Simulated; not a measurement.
The parent structure is Cu in the fcc (Cu type) structure (space group Fm-3m, No. 225; relaxed with 0.1 eV smearing).

```
Cu
1.0
    0.00000     1.75918     1.75918
    1.75918     0.00000     1.75918
    1.75918     1.75918     0.00000
Cu
1
Direct
  0.00000   0.00000   0.00000
```

Cartesian axes are those of the cell as printed.

All numbers come from LDA (PAW, no SOC).

Strains are applied to the cell and any free atomic positions relax.

One change was made to it. Results:

The energy rises by 1.8 meV/atom; the shortest interatomic distance falls by 0.019 Å (2.488 Å → 2.469 Å).

**Question.** Which of these changes matches the shifts?
A. uniaxial strain ε_zz = +2.00 %
B. uniaxial strain ε_zz = −2.00 %
C. uniaxial strain ε_zz = −1.50 %
D. uniaxial strain ε_zz = −2.50 %

**Answer.** C, uniaxial strain ε_zz = −1.50 %. For comparison, the energy relative to the base in the other runs: uniaxial strain ε_zz = +2.00 % gives +3.1 meV/atom; uniaxial strain ε_zz = −2.50 % gives +5.2 meV/atom; uniaxial strain ε_zz = −2.00 % gives +3.3 meV/atom.

Stability against distortions was not tested. The final runs are not spin-polarised.
